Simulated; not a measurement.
Mg: pressure series

Start from Mg in the hcp (Mg type) structure (space group P6_3/mmc, No. 194).

```
Mg
1.0
    3.16673     0.00000     0.00000
   -1.58337     2.74247     0.00000
    0.00000     0.00000     5.18900
Mg
2
Direct
  0.66667   0.33333   0.25000
  0.33333   0.66667   0.75000
```

Cell and atoms are relaxed at each pressure.

Computed with PBEsol (plane waves to 420 eV, PAW, no spin-orbit coupling).

| variant | lattice parameter a | c/a ratio |
|---|---|---|
| base | 5.984 bohr | 1.639 |
| pressure −2 GPa | 6.103 bohr | 1.641 |
| pressure −1 GPa | 6.039 bohr | 1.640 |
| pressure 0.9 GPa | 5.939 bohr | 1.638 |
| pressure 2.1 GPa | (withheld) | (withheld) |
| pressure 4.5 GPa | 5.795 bohr | 1.634 |
| pressure 9 GPa | 5.660 bohr | 1.631 |
| pressure 15 GPa | 5.522 bohr | 1.628 |
| pressure 22.5 GPa | 5.388 bohr | 1.626 |
| pressure 30 GPa | 5.281 bohr | 1.626 |

**Question.** Complete the table.

**Answer.** 
- pressure 2.1 GPa, lattice parameter a: 5.886 bohr
- pressure 2.1 GPa, c/a ratio: 1.637

Load acts through the strain it causes; cell and atoms are relaxed under it. Whether these cells are dynamically stable was not tested. Competing high-pressure phases were not computed.

The program is a code for electronic structure.
